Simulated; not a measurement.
Reference: AlN (F-43m), r2SCAN with spin-orbit coupling, rigid bands (plane waves, PAW); axes and stresses refer to this cell.

```
AlN
1.0
    0.00000     2.18887     2.18887
    2.18887     0.00000     2.18887
    2.18887     2.18887     0.00000
Al N
1 1
Direct
  0.00000   0.00000   0.00000
  0.25000   0.25000   0.25000
```

The Seebeck coefficient, p-type 1e19 cm⁻³ comes out as 544 μV/K and the electron conductivity mass comes out as 0.38 mₑ. The hole conductivity mass comes out as 1.44 mₑ.

Problem. Change: uniaxial stress along [001] of -22.5 GPa (compression positive). What happens to Seebeck coefficient, p-type 1e19 cm⁻³, electron conductivity mass, hole conductivity mass?

Solution. Seebeck coefficient, p-type 1e19 cm⁻³ drops to 498 μV/K; electron conductivity mass rises to 0.39 mₑ; hole conductivity mass drops to 0.99 mₑ.

Problem. Change: uniaxial stress along [001] of -4.5 GPa (compression positive). What happens to Seebeck coefficient, p-type 1e19 cm⁻³, electron conductivity mass, hole conductivity mass?

Solution. Seebeck coefficient, p-type 1e19 cm⁻³ shrinks to 493 μV/K; electron conductivity mass moves little, to 0.38 mₑ; hole conductivity mass falls to 1.21 mₑ.

Masses are for dilute carriers at 300 K, harmonic means over directions unless an axis is named. Seebeck coefficients are for the stated density at 300 K, with one relaxation time for all states and whether or not that doping can be reached. Stresses and pressures are the targets of the relaxation.  The structure type is held under load, also where the real crystal would transform.

AlN (F-43m) is not the form stable at room temperature and pressure; it is a metastable, high-pressure, high- or low-temperature or hypothetical form.
